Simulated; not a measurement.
## CsI: pressure series

Take CsI in the CsCl type structure (space group Pm-3m, No. 221; a = 4.667 Å) as the base.

Cell and atoms are relaxed at each pressure.

Level of theory: DFT with PBE, PAW potentials and a 420 eV plane-wave cutoff, no spin-orbit coupling.

```tsv
variant	volume per atom	band gap	width of the top valence band
base	50.82 Å³	3.69 eV	1.15 eV
pressure −1 GPa	___	3.31 eV	0.87 eV
pressure 3 GPa	42.10 Å³	3.98 eV	1.63 eV
pressure 7 GPa	36.99 Å³	3.65 eV	2.08 eV
pressure 15 GPa	31.84 Å³	3.03 eV	2.84 eV
pressure 30 GPa	27.09 Å³	2.09 eV	3.93 eV
pressure 50 GPa	___	1.08 eV	___
pressure 75 GPa	21.14 Å³	zero	–
pressure 100 GPa	19.32 Å³	zero	–
```

Task: Fill in the withheld entries from the trend.

Result: 
- pressure −1 GPa, volume per atom: 58.82 Å³
- pressure 50 GPa, volume per atom: 23.71 Å³
- pressure 50 GPa, width of the top valence band: 5.08 eV

A case with no gap was solved on a k-mesh chosen for an insulator, which is coarse for it. Spin-orbit coupling, missing from the scalar runs, can matter with I. Load acts through the strain it causes; cell and atoms are relaxed under it. No phonon test of stability was made. No other phases were tried under pressure. All final runs are without spin polarisation. Gaps under 0.05 eV, about the width of the smearing, are given as zero. The zero or small gap of CsI under pressure 75 GPa and CsI under pressure 100 GPa can change with the level of theory.
